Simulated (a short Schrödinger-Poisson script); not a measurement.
## MOS inversion layer, ZrO2 on p-type Ge(100)

System: MOS inversion layer, ZrO2 on p-type Ge(100), at 300 K.

| layer | material | thickness (nm) | Na (cm⁻³) |
|---|---|---|---|
| 1 | ZrO2 | 12.1 | - |
| 2 | Ge | 220 | 1.8e18 |

Constants are typed, rounded textbook-type inputs, not results; the design itself was drawn at random and stands for no fabricated device. ZrO2: permittivity 25, conduction-band edge (eV) 1.4, gap (eV) 5.7, electron mass (mₑ) 0.3. Ge: permittivity 16, conduction-band edge (eV) 0, gap (eV) 0.664, Nv at 300 K (cm⁻³) 6e18.

Channel valleys (confinement mass, in-plane density-of-states mass, number): L4 0.12, 0.295, 4. At the gate the conduction-band edge of layer 1 lies 1.6 eV − eVg above the Fermi level of the channel; the field vanishes at the back. Gaps are held at their typed values at every temperature. Mesh 0.03 nm at interfaces.

From a short Schrödinger-Poisson script (our own, NumPy): 1D Poisson equation in equilibrium, electrons quantum, Hartree (BenDaniel-Duke, 12 states a valley, the channel's in-plane mass for all, wave functions ending at the dielectric), parabolic valleys, classical holes, full ionisation, no traps, pinning or gate leakage.

```
Vg (V)  electrons (cm⁻²)  C (μF/cm²)  L4 E0 (meV)  L4 E1 (meV)
------  ----------------  ----------  -----------  -----------
0.3               4.26e6       0.515        385.9        497.3
0.4               4.51e7       0.485        324.8        446.5
0.5               5.26e8       0.460        261.1        392.0
0.6               6.58e9       0.455        195.8        334.8
0.7              7.37e10       0.597        133.2        279.5
0.8              4.03e11       0.960         89.0        241.1
0.9              1.01e12        1.17         64.7        221.4
1                1.74e12        1.27         49.8        210.5
1.1              2.53e12        1.33         39.2        203.6
1.2              3.36e12        1.36         31.0        198.8
1.3              4.21e12        1.39         24.3        195.4
1.4              5.08e12        1.40         18.5        192.8
1.5              5.96e12        1.42         13.4            -
1.6              6.85e12        1.43            -            -
1.7              7.75e12        1.44            -            -
1.8              8.66e12        1.45            -            -
1.9              9.57e12        1.46            -            -
2                1.05e13        1.47            -            -
2.1              1.14e13        1.48            -            -
2.2              1.23e13        1.48            -            -
```

Gate voltages with under 1e6 electrons/cm² are left out.

Subbands count from the Fermi level; a dash marks a level above the dielectric's band edge.

Only the L valleys are kept; under strong confinement the Δ valleys of Ge fill too.
